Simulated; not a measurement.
Surface energy of the (100) surface of TaAs in its 1x1 cell (cut with top plane 2 As + 2 Ta, bottom plane 2 As + 2 Ta), outermost plane spacing 1.73 Å in the ideal cut, worked from total energies, which count from the potentials' own zero.

Computed with PBE (plane waves to 420 eV, PAW).

Model: 28-atom slab, As14Ta14, 10.4 Å thick at the start (thin: gaps and levels are the slab's own), 11x4x1 mesh, Fermi-Dirac 0.1 eV, dipole correction, all atoms relaxed; start symmetry kept, larger cells not searched; no spin, no spin-orbit, no U.

```
quantity                                                  value
----------------------------------------------  ---------------
slab, As14Ta14                                  -207041.2561 eV
bulk cell, As2Ta2, on the slab's in-plane mesh   -29578.9529 eV
area of one face                                      40.638 Å²
```

### Question
What surface energy follows, as the mean over the slab's two faces?

### Answer
the slab holds N = 7 bulk cells, so E(slab) − N·E(bulk) = 11.414 eV. Divided by 2A = 81.28 Å² this is 140.4 meV/Å², and with 1 eV/Å² = 16.02 J/m², γ = 2.25 J/m².
